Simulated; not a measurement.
# Defect calculation: B on the Si site (B_Si) in HfSiO4 (I4_1/amd)

The numbers are results of PBE, PAW (plane waves to 420 eV), not measurements. Cell: 96 sites, 1×1×2 repeats of a cell of 48 atoms; final energies on a 2×2×2 shifted mesh. Site at the start: the Si site. Charged cells carry a point-charge image correction with potential alignment at far atoms. Dielectric constants: PBE linear response of the host. Host gap at this level: 5.31 eV. A cell of this size leaves errors of a few tenths of an eV. The semilocal functional narrows the gap, so deep levels can fall outside it. Spin–orbit coupling is left out, which matters for these heavy elements. Each state is the lowest found from its start.

Charges with a result: +1, 0, −1. Others weren't obtained, and one of them could lie lower, also by skipping a charge.

```
charge         moment (μB)  largest move off a lattice site (Å)  image correction with alignment (eV)
------  ------------------  -----------------------------------  ------------------------------------
+1†     not spin-polarised                                 0.15                                  0.00
0†                     1.0                                 0.14                                  0.00
−1      not spin-polarised                                 0.14                                  0.19
```

† Not settled in this cell, so no level is given: charge +1: carriers not clearly localised, level within 0.1 eV of a band edge or past it; charge 0: carriers not clearly localised.

Flagged in the runs: a host whose relaxation on this sampling wasn't shown to rest, a strain field that reaches the edge of the cell.

All states together cost roughly 110 core-minutes.
